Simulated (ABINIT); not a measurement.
## Short convergence ladders for TiAl (P4mm, 2 atoms in the cell)

```xyz
2
Lattice="2.8441 0.0000 0.0000 0.0000 2.8441 0.0000 0.0000 0.0000 4.0903" Properties=species:S:1:pos:R:3 pbc="T T T"
Ti     0.0000     0.0000     0.0500
Al     1.4221     1.4221     2.0452
```

Base method: PBE, norm-conserving pseudopotentials (PseudoDojo nc-sr-05 PBE standard) (plane waves; ABINIT).

Base settings: pseudos = [Ti.upf, Al.upf]; ecut = 42 Ha; occopt = 7; tsmear = 0.00367493 Ha; ngkpt = 5 5 4; nshiftk = 1; shiftk = 0 0 0; potentials = PseudoDojo nc-sr-05 PBE standard; nband = 13; kptopt = 1.

The count of work is k-points × plane waves × bands × iterations; it is no time. 

**Shifted k-point meshes**

In this ladder: shiftk = 0.5 0.5 0.5.

Only quantities that move along the ladder and can be compared are tabulated.

| ngkpt | free energy less the last step's (meV/atom) | pressure (GPa) | largest difference of a force vector from the last step's (eV/Å) | count of work / last |
|---|---|---|---|---|
| 2 2 2 | 833.54 | 5.63 | 0.169 | 0.0031 |
| 3 3 3 | 65.83 | -0.66 | 0.024 | 0.017 |
| 5 5 3 | -15.75 | -2.60 | 0.001 | 0.031 |
| 6 6 4 | -6.43 | -2.29 | 0.003 | 0.031 |
| 8 8 6 | -2.64 | -2.05 | 0.006 | 0.086 |
| 10 10 7 | -0.30 | -2.12 | 0.004 | 0.16 |
| 20 20 14 | 0.00 | -2.07 | 0.000 | 1.0 |

Coarsest ngkpt that holds the pressure within 1 GPa of the last step, with all finer ones: 5 5 3, at 0.031 of the last step's count of work; the step before is off by 1.4 GPa.

Coarsest ngkpt that holds the free energy within 5 meV/atom of the last step, with all finer ones: 8 8 6, at 0.086 of the last step's count of work; the step before is off by 6.4 meV/atom.

Coarsest ngkpt that holds the forces within 0.02 eV/Å of the last step, with all finer ones: 5 5 3, at 0.031 of the last step's count of work; the step before is off by 0.024 eV/Å.

**The k-point mesh at a smearing width of 0.3 eV**

In this ladder: tsmear = 0.0110248 Ha.

Only quantities that move along the ladder and can be compared are tabulated.

```tsv
ngkpt	free energy less the last step's (meV/atom)	pressure (GPa)	largest difference of a force vector from the last step's (eV/Å)	count of work / last
4 4 3	44.39	-1.97	0.001	0.017
5 5 4	21.85	-1.55	0.008	0.026
6 6 4	-1.50	-1.74	0.002	0.043
9 9 6	1.06	-1.93	0.002	0.077
13 13 9	0.18	-1.94	0.000	0.18
19 19 13	-0.04	-1.94	0.000	0.49
22 22 16	0.00	-1.94	0.000	1.0
```

Coarsest ngkpt that holds the pressure within 0.05 GPa of the last step, with all finer ones: 9 9 6, at 0.077 of the last step's count of work; the step before is off by 0.20 GPa.

Coarsest ngkpt that holds the forces within 0.005 eV/Å of the last step, with all finer ones: 6 6 4, at 0.043 of the last step's count of work; the step before is off by 0.008 eV/Å.

Coarsest ngkpt that holds the free energy within 2 meV/atom of the last step, with all finer ones: 6 6 4, at 0.043 of the last step's count of work; the step before is off by 22 meV/atom.

**The width of Methfessel-Paxton smearing**

In this ladder: occopt = 6; ngkpt = 8 8 7.

Narrow widths need finer meshes than wide ones, so the last steps can hold mesh noise.

Only quantities that move along the ladder and can be compared are tabulated; pressure and forces are left out, as mesh noise rules them at narrow widths.

| tsmear | free energy less the last step's (meV/atom) |
|---|---|
| 0.0367493 Ha | -4.71 |
| 0.0183747 Ha | -3.12 |
| 0.0110248 Ha | -1.21 |
| 0.00734986 Ha | -0.49 |
| 0.00367493 Ha | 0.00 |

State of the free energy at the end of the ladder: still drifting one way, by 1.2 meV/atom over the last two steps, so the last step is no safe reference.

On the base run: the starting cell has typed, rounded lattice constants, without a prior relaxation at this level. Its lattice was rescaled by up to half a per cent. One atom was moved a little off its site on purpose. Spin polarisation is off. Without a gap this mesh is coarse (it stands for a supercell whose shortest vector is 14 Å).

Left out of this page: 2 runs of the series outside the window shown, repeating another row's setting, or not comparable.
